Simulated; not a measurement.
AgInTe2: energy against strain

AgInTe2 (chalcopyrite, I-42d, 31.884 Å³/atom and stress up to 0.01 GPa in the relaxed cell, c along z) under a strain ε along a (axis x), the other axes held. LDA in a plane-wave DFT program (PAW, default set), 420 eV, 7×7×7 Γ-centred mesh, Fermi-Dirac smearing 0.05 eV; ions are relaxed, or left where forces stay under 0.02 eV/Å, within the symmetry of each cell.

Here s stands for strain and y for E less E0.

| strain (%) | E less E0 (meV/atom) |
|---|---|
| -1.50 | 1.40 |
| -0.75 | 0.34 |
| 0.00 | 0.00 |
| 0.75 | 0.36 |
| 1.50 | 1.40 |
| 3.00 | ? |

Taking a parabola for y over the 5 complete rows: Least squares gives y = 0.000 + 0.0027·s + 0.6222·s². Residuals (row less fit): 0.004, -0.008, 0.000, 0.008, -0.004; standard error 0.009 (degrees of freedom: 2). Twice the quadratic coefficient over the volume, 2 × 0.6222 meV × 10⁴ × 0.1602 / 31.884 Å³, is the elastic constant C11 = 62.5 ± 0.4 GPa (± standard error of the fit, which holds the terms cut off).

Q: Predict the withheld y at s = 3.00 from the fit, and compare with the calculation.

A: y = 0.000 + 0.0027 × 3.00 + 0.6222 × 3.00² = 5.608 meV/atom. The calculation gives 5.48 meV/atom, 0.128 meV/atom below the prediction (2.3 % of the range of y in the table). The row lies outside the fitted rows, so this is an extrapolation. From the scatter of the fitted rows alone, a prediction at this place has a standard error of 0.037 meV/atom, so the miss is 3.5 times that.

A polynomial of degree 3 through the 8 other runs of the series gives 5.48 there, so most of the miss is curvature that the fit leaves out. This level leaves no gap over 0.05 eV at strain 0.00, 0.75, 1.50 %. The start is a measured cell from the literature; how it stands against other phases or cation orders wasn't checked. Spin-orbit coupling is left out, which can shift these values for the heavy elements here. Rows are the converged runs of the series near zero and its far end; series whose fitted rows scatter by over a few per cent of the range, as at a crossing or softening among them, aren't shown in this form, nor equations of state whose B0' disagrees with the runs' pressures. Most that stay on the fit to the last digits aren't either.
